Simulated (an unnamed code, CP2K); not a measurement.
An unnamed-code input for a self-consistent single point of ZnCu₂GeS₄ (I-4, 8 atoms in the cell) (DFT, LDA (PW92), plane waves, PAW files made with PBE):

Unnamed-code input:
```yaml
# ZnCu2GeS4
crystal:
  lattice:
    - [-2.70115400, 2.70115400, 5.41077000]
    - [2.70115400, -2.70115400, 5.41077000]
    - [2.70115400, 2.70115400, -5.41077000]
  atoms:
    - { symbol: Cu, position: [0.00000000, 0.00000000, 0.00000000] }
    - { symbol: Cu, position: [0.75000000, 0.25000000, 0.50000000] }
    - { symbol: Zn, position: [0.25000000, 0.75000000, 0.50000000] }
    - { symbol: Ge, position: [0.50000000, 0.50000000, 0.00000000] }
    - { symbol: S, position: [0.62900000, 0.62800000, 0.51300000] }
    - { symbol: S, position: [0.11500000, 0.11600000, 0.48700000] }
    - { symbol: S, position: [0.37200000, 0.88500000, 0.00100000] }
    - { symbol: S, position: [0.88400000, 0.37100000, 0.99900000] }
kpoints:
  mp_grid:
    grid: [4, 4, 4]
hamiltonian:
  xc: lda
  pseudopotentials:
    paw: { folder: ./paw }
    kind: paw
scf:
  occupations:
    method: fermi_dirac
    width: 0.1
output:
  forces: true
  eigenvalues: true
  stress: true
```

Translate this input to CP2K.

This is the input that was run; spellings and numerical settings could be chosen otherwise.

```
&GLOBAL
  PROJECT calc
  RUN_TYPE ENERGY_FORCE
  PRINT_LEVEL MEDIUM
&END GLOBAL
&FORCE_EVAL
  METHOD Quickstep
  STRESS_TENSOR ANALYTICAL
  &DFT
    BASIS_SET_FILE_NAME BASIS_MOLOPT
    POTENTIAL_FILE_NAME GTH_POTENTIALS
    &QS
      METHOD GPW
      EPS_DEFAULT 1E-11
    &END QS
    &MGRID
      CUTOFF 600
      REL_CUTOFF 50
      NGRIDS 5
    &END MGRID
    &SCF
      SCF_GUESS ATOMIC
      EPS_SCF 1E-7
      MAX_SCF 100
      ADDED_MOS 11
      &DIAGONALIZATION
        ALGORITHM STANDARD
      &END DIAGONALIZATION
      &MIXING
        METHOD BROYDEN_MIXING
        ALPHA 0.3
        NBUFFER 10
        BETA 1.5
      &END MIXING
      &SMEAR ON
        METHOD FERMI_DIRAC
        ELECTRONIC_TEMPERATURE [K] 1160.45
      &END SMEAR
    &END SCF
    &KPOINTS
      SCHEME MONKHORST-PACK 4 4 4
      GAMMA_CENTERED T
    &END KPOINTS
    &XC
      &XC_FUNCTIONAL PADE
      &END XC_FUNCTIONAL
    &END XC
    &PRINT
      &MO
        EIGENVALUES T
        OCCUPATION_NUMBERS T
        NDIGITS 8
        FILENAME mo
        &EACH
          QS_SCF 0
        &END EACH
        ADD_LAST NUMERIC
      &END MO
      &MULLIKEN ON
      &END MULLIKEN
    &END PRINT
  &END DFT
  &SUBSYS
    &CELL
      A 6.62336000 0.00000000 0.00000000
      B 2.21699700 6.24130000 0.00000000
      C -4.42017800 -3.12065000 3.82000900
      PERIODIC XYZ
    &END CELL
    &COORD
      Cu       0.00000000     0.00000000     0.00000000
      Cu       3.31168025     0.00000000     1.91000450
      Zn       1.10849875     3.12065000     1.91000450
      Ge       4.42017850     3.12065000     0.00000000
      S        3.29081624     2.31864295     1.95966462
      S       -1.13376863    -0.79576575     1.86034438
      S        4.42151209     5.52042985     0.00382001
      S        2.26179831    -0.80200705     3.81618899
    &END COORD
    &KIND Cu
      BASIS_SET DZVP-MOLOPT-SR-GTH
      POTENTIAL GTH-PADE-q11
    &END KIND
    &KIND Zn
      BASIS_SET DZVP-MOLOPT-SR-GTH
      POTENTIAL GTH-PADE-q12
    &END KIND
    &KIND Ge
      BASIS_SET DZVP-MOLOPT-SR-GTH
      POTENTIAL GTH-PADE-q4
    &END KIND
    &KIND S
      BASIS_SET DZVP-MOLOPT-SR-GTH
      POTENTIAL GTH-PADE-q6
    &END KIND
  &END SUBSYS
  &PRINT
    &FORCES ON
    &END FORCES
    &STRESS_TENSOR ON
    &END STRESS_TENSOR
  &END PRINT
&END FORCE_EVAL
```

Basis settings and potentials, where a program has them, do not carry over. This input uses DFT LDA (Pade form), GPW, DZVP-MOLOPT-SR-GTH basis, GTH-PADE potentials (GTH_POTENTIALS). LDA parametrisations can differ slightly between programs.

The starting cell was generated: these elements placed on a structure prototype, without a prior relaxation; it need not be a known phase or ordering of this composition. Its lattice was rescaled by a random factor within 2.5 % of one.
